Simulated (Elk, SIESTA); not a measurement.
An Elk input for a self-consistent single point of MnAs (P6_3/mmc, 4 atoms in the cell) (DFT, PBE, all-electron FP-LAPW, Elk's shipped species files, APW+lo basis with extra local orbitals):

```
tasks
  0

xctype
  20

spinpol
  .true.

reducebf
  0.8

tforce
  .true.

rgkmax
  8.0

gmaxvr
  18.0

lmaxapw
  10

lmaxo
  8

nxlo
  2

lorbcnd
  .true.

lradstp
  2

nrmtscf
  2.0

rmtscf
  0.95

lmaxi
  4

swidth
  0.00367493

maxscl
  100

scale
  6.86581727

avec
    1.0000000000   -0.0000000021    0.0000000000
   -0.4999999981    0.8660254049    0.0000000000
    0.0000000000    0.0000000000    1.5253531561

sppath
  'species/'

atoms
  2
  'Mn.in'
  2
  0.0000000000  0.0000000000  0.0000000000    0.0 0.0 -2.0
  0.0000000000  0.0000000000  0.5000000000    0.0 0.0 -2.0
  'As.in'
  2
  0.6666666667  0.3333333333  0.7500000000    0.0 0.0 0.0
  0.3333333333  0.6666666667  0.2500000000    0.0 0.0 0.0

ngridk
  7 7 4
```

**Question.** Give the SIESTA input for the same structure, mesh, smearing and functional.

**Answer.** This is the input that was run; spellings and numerical settings could be chosen otherwise.

```
# files in the folder: Mn.psml As.psml (PseudoDojo PBE standard)
SystemName  MnAs
SystemLabel mnas

NumberOfAtoms                4
NumberOfSpecies              2
%block ChemicalSpeciesLabel
  1 25 Mn
  2 33 As
%endblock ChemicalSpeciesLabel
LatticeConstant              1.0 Ang
%block LatticeVectors
     3.633234000    0.000000000    0.000000000
    -1.816617000    3.146473000    0.000000000
     0.000000000    0.000000000    5.541965000
%endblock LatticeVectors
AtomicCoordinatesFormat      Bohr
%block AtomicCoordinatesAndAtomicSpecies
     0.000000000    0.000000000    0.000000000  1
     0.000000000    0.000000000    5.236398021  1
     3.432912036    1.981988761    7.854597032  2
    -0.000003433    3.963983468    2.618199011  2
%endblock AtomicCoordinatesAndAtomicSpecies

XC.functional                GGA
XC.authors                   PBE
PAO.BasisSize                DZP
PAO.EnergyShift              0.01 Ry
MeshCutoff                   350 Ry
%block kgrid.MonkhorstPack
    7   0   0  0.0
    0   7   0  0.0
    0   0   4  0.0
%endblock kgrid.MonkhorstPack
OccupationFunction           FD
ElectronicTemperature        0.1 eV
Spin                         polarized
%block DM.InitSpin
  1 +4.00
  2 +4.00
  3 +0.00
  4 +0.00
%endblock DM.InitSpin

MaxSCFIterations             150
SCF.Mixer.Method             Broyden
SCF.Mixer.Weight             0.1
SCF.Mixer.History            8
SCF.DM.Tolerance             1.0E-04
Diag.ParallelOverK           true
WriteForces                  true
Charge.Mulliken              end
```

Basis settings and potentials, where a program has them, do not carry over. This input uses DFT, GGA PBE, numerical atomic orbitals DZP, PseudoDojo PBE standard norm-conserving potentials (rewritten from UPF to PSML). Both were run: size of the net moment 1.38 μB/atom in Elk and 1.50 in SIESTA.

On SIESTA: the starting cell comes from a database of computed structures (which also holds hypothetical and non-ambient phases and stackings), without a prior relaxation at this level. Its lattice was rescaled by a random factor within 2.5 % of one. For this run, on top of that: lattice scaled by 0.98. The magnetic order is the one reached from the typed start; others were not searched systematically. Values carry the incompleteness of an atom-centred basis.

On Elk: the starting cell comes from a database of computed structures (which also holds hypothetical and non-ambient phases and stackings), without a prior relaxation at this level. Its lattice was rescaled by a random factor within 2.5 % of one. For this run, on top of that: lattice scaled by 0.98. The magnetic order is the one reached from the typed start; others were not searched systematically. Values depend on the basis (sphere radii, cutoffs, local orbitals), which need not be converged.
